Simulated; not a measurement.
**CaCl2: response to strain**

Consider CaCl2 (space group Pnnm, No. 58).

```yaml
crystal:
  lattice:
    - [6.19680, 0.00000, 0.00000]
    - [0.00000, 6.42017, 0.00000]
    - [0.00000, 0.00000, 4.12545]
  atoms:
    - { symbol: Ca, position: [0.50000, 0.50000, 0.50000] }
    - { symbol: Ca, position: [0.00000, 0.00000, 0.00000] }
    - { symbol: Cl, position: [0.77320, 0.16734, 0.50000] }
    - { symbol: Cl, position: [0.22680, 0.83266, 0.50000] }
    - { symbol: Cl, position: [0.27320, 0.33266, 0.00000] }
    - { symbol: Cl, position: [0.72680, 0.66734, 0.00000] }
```

Cartesian axes are those of the cell as printed.

Strains are applied to the cell and any free atomic positions relax; under biaxial strain the out-of-plane vector relaxes too.

Levels (PAW): PBEsol (420 eV, no spin-orbit coupling); r2SCAN (500 eV, no spin-orbit coupling); HSE06 (420 eV, no spin-orbit coupling).

Band gaps by level, all at the geometries relaxed with PBEsol:

```csv
case,PBEsol,r2SCAN,HSE06
base,5.36 eV,6.04 eV,7.05 eV
"biaxial strain −3.92 %, plane normal [001], relaxed out of plane",5.35 eV,[?],6.99 eV
"biaxial strain −0.90 %, plane normal [001], relaxed out of plane",5.41 eV,6.09 eV,7.10 eV
"biaxial strain +1.92 %, plane normal [001], relaxed out of plane",5.23 eV,5.93 eV,[?]
isotropic strain +1.90 %,5.26 eV,5.95 eV,[?]
```

### Question
Complete the table.

### Answer

- biaxial strain −3.92 %, plane normal [001], relaxed out of plane, r2SCAN: 6.03 eV
- biaxial strain +1.92 %, plane normal [001], relaxed out of plane, HSE06: 6.93 eV
- isotropic strain +1.90 %, HSE06: 6.84 eV

Single points use the geometry relaxed with PBEsol. HSE06 was sampled on its mesh, a few special points and the semilocal edge points, so its gap is an upper bound. Whether these cells are dynamically stable was not tested.
